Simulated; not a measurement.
Starting structure for a constructed model of the (111)A surface of zinc-blende GaAs, Ga-terminated, 2x2 As adatom at T1 (bottom of the slab: 3 H on 4 bottom sites).

```xyz
36
Lattice="8.1256 0.0000 0.0000 -4.0628 7.0370 0.0000 0.0000 0.0000 31.0000" Properties=species:S:1:pos:R:3 pbc="T T T"
As     0.0000     0.0000     9.6345
As     4.0628     0.0000     9.6345
As    -2.0314     3.5185     9.6345
As     2.0314     3.5185     9.6345
Ga     2.0314     1.1728    10.4638
Ga     6.0942     1.1728    10.4638
Ga     0.0000     4.6913    10.4638
Ga     4.0628     4.6913    10.4638
As     2.0314     1.1728    12.9517
As     6.0942     1.1728    12.9517
As     0.0000     4.6913    12.9517
As     4.0628     4.6913    12.9517
Ga     0.0000     2.3457    13.7810
Ga     4.0628     2.3457    13.7810
Ga    -2.0314     5.8641    13.7810
Ga     2.0314     5.8641    13.7810
As     0.0000     2.3457    16.2690
As     4.0628     2.3457    16.2690
As    -2.0314     5.8641    16.2690
As     2.0314     5.8641    16.2690
Ga     0.0000     0.0000    17.0983
Ga     4.0628     0.0000    17.0983
Ga    -2.0314     3.5185    17.0983
Ga     2.0314     3.5185    17.0983
As     0.0000     0.0000    19.5862
As     4.0628     0.0000    19.5862
As    -2.0314     3.5185    19.5862
As     2.0314     3.5185    19.5862
Ga     2.0314     1.1728    20.4155
Ga     6.0942     1.1728    20.4155
Ga     0.0000     4.6913    20.4155
Ga     4.0628     4.6913    20.4155
H      0.0000     0.0000     8.0745
H      4.0628     0.0000     8.0745
H     -2.0314     3.5185     8.0745
As     2.0314     1.1728    22.9255
```

Calculation: PBE (plane waves to 420 eV, PAW).

Set-up: 36 atoms, 14.9 Å thick at the start with caps and adatoms; mesh 3x3x1; 0.025 eV smearing; dipole correction on; 8 atoms held, the rest relaxed; start symmetry kept, larger cells not searched; no spin (in PBE a spin-polarised start ends 0.84 eV a cell lower), no spin-orbit, no U. Held atoms (counted from 1): 9, 10, 11, 12, 13, 14, 15, 16.

Task: Which atoms move most when this structure relaxes, how far, and what energy is gained?

Result: the energy falls by 1.01 eV. In PBE it lies 0.55 eV a 1x1 cell over the lowest computed structure of the same composition (2x2 As adatom at H3). Moves over a fifth of the largest (Å, atoms counted from 1):

```tsv
atom	Δx	Δy	Δz
Ga29	0.00	0.02	0.79
Ga30	0.00	-0.11	-0.57
Ga31	0.09	0.05	-0.55
Ga32	-0.09	0.05	-0.55
As36	0.00	0.08	0.52
As4	0.00	0.00	-0.35
As25	0.18	0.10	0.09
As26	-0.18	0.10	0.09
As28	0.00	-0.20	0.08
H33	-0.03	0.02	0.20
H34	0.03	0.02	0.20
H35	0.00	-0.03	0.20
Ga5	0.00	0.18	-0.01
Ga7	0.15	-0.09	-0.01
Ga8	-0.15	-0.09	-0.01
As1	0.03	-0.02	0.17
As2	-0.03	-0.02	0.17
As3	0.00	0.03	0.16
```

Path of the relaxation:

```csv
step,E − E_final (eV)
1,1.013
2,0.413
4,0.115
5,0.086
7,0.009
8,0.007
10,0.000
12,0.000
```
